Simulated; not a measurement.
## PbI2, alloy series

Base system: PbI$_{2}$ in the CdI2 type structure (space group P-3m1, No. 164; layered).

PbI$_{2}$ has the trigonal space group P-3m1 (No. 164), the CdI2 type structure, Pearson symbol hP3. Conventional cell: a = b = 4.440 Å, c = 6.742 Å, α = β = 90.00°, γ = 120.00°. Pb on 1a sees 6 I at 3.184 Å (octahedral). I on 2d is surrounded by 3 Pb at 3.184 Å (trigonal pyramidal). (Neighbours: up to the widest gap in distance over summed covalent radii, below 1.35, at either atom; cation-cation and far metal-metal contacts left out.)

The other end (x = 1) is SiI2 in the CdI2 type structure (space group P-3m1, No. 164; a hypothetical phase, not in the database extracts checked): 30.70 Å³/atom, gap 1.25 eV; this end may not be an ambient phase.

Si replaces a fraction x of Pb; each row is one arrangement (x, atoms in the cell, starting space group or random), fully relaxed.

Method: PBEsol-D3(BJ) (PAW, without spin-orbit coupling), earlier PAW set.

Notes on the quantities. mixing energy: against an end that may be hypothetical; deviation of the volume from the linear: Vegard-type) interpolation.

```json
[
 {"change": "base", "mixing energy": "–", "deviation of the volume from the linear": "–", "band gap": "1.92 eV"},
 {"change": "x(Si) = 0.5, 6 atoms, C2/m", "mixing energy": "+20 meV/atom", "deviation of the volume from the linear": "+0.8 %", "band gap": "1.46 eV"},
 {"change": "x(Si) = 0.5, 6 atoms, P-3m1", "mixing energy": "+18 meV/atom", "deviation of the volume from the linear": "-1.2 %", "band gap": "1.34 eV"},
 {"change": "x(Si) = 0.5, 6 atoms, P2/m", "mixing energy": "+16 meV/atom", "deviation of the volume from the linear": "0.0 %", "band gap": "1.49 eV"}
]
```

These are small ordered cells, not random alloys; other orderings at the same x differ. With I and Pb present, leaving out spin-orbit coupling can change the band edges. Whether these cells are dynamically stable was not tested. The D3 term's C6 switches between coordination references near this geometry, which can add small steps to energies.
